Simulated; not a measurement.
## Uncharged defects in Al (fcc)

Each row is a formation energy against the perfect crystal and the reservoirs in brackets; V_X is an empty X site, X_Y an X atom on a Y site, X_i an atom off the sites. Values in eV.

All numbers come from an electronic-structure code, plane waves with PAW, the program's default PAW set, cutoff 420 eV, 500 eV for r2SCAN. The structures are at rest with PBE, within the held lattices; other levels are single points on them. Neutral cells; Fermi-Dirac smearing of at most 0.10 eV in the solids, energies taken to zero width. The lattices are those relaxed with PBE, so at other levels the solids can be strained, which adds to the spread. Larger cells are relaxed from a start prepared with the learned potential CHGNet, on a coarser mesh till forces fall under 0.03 eV/Å, which some starts already meet. A dispersion term (D3(BJ), or D4 for r2SCAN) was computed beside these levels and is taken off wherever the name lacks it. The PAW files were made for PBE and serve at the other functionals too. Space groups of crystals are read within 0.01 Å. No zero-point or thermal terms. No structure search was made; lower ones may exist. Spin-orbit coupling is left out. No Hubbard U is applied. Values are for these cell sizes. Mesh and cell size may move defect energies by 0.1 eV or more. For some rows a cell is symmetric and got no random move, so less symmetric positions weren't tried.

```
system                                        PBE  r2SCAN  PBEsol   RPBE    LDA
------------------------------------------  -----  ------  ------  -----  -----
Cl_i (64 sites; Cl_i amid 6 Al; Cl2 (gas))   3.71    3.87    3.18   4.35   2.41
H_i (108 sites; H_i amid 4 Al; H2 (gas))     0.68    0.69    0.52   0.85   0.32
Cu_Al (108 sites; Cu (fcc))                 -0.10   -0.01   -0.01  -0.17   0.07
Au_Al (64 sites; Au (fcc))                  -0.53   -0.43   -0.60  -0.49  -0.66
O_i (64 sites; O_i amid 6 Al; O2 (gas))     -1.79   -1.89   -2.07    ___  -2.61
Pd_Al (64 sites; Pd (fcc))                  -1.47   -1.40   -1.45  -1.49  -1.44
Sc_Al (108 sites; Sc (hcp))                 -1.05   -1.20   -1.16    ___  -1.31
W_Al (64 sites; W (bcc))                    -0.23   -0.20   -0.15  -0.26  -0.15
Zn_Al (64 sites; Zn (hcp))                   0.09    0.15    0.09   0.09   0.09
Rh_Al (64 sites; Rh (fcc))                  -1.85   -1.86   -1.74    ___  -1.68
```

### Question
Complete the blanks.

### Answer

- O_i (64 sites; O_i amid 6 Al; O2 (gas)), RPBE: -1.41
- Sc_Al (108 sites; Sc (hcp)), RPBE: -0.94
- Rh_Al (64 sites; Rh (fcc)), RPBE: -1.92
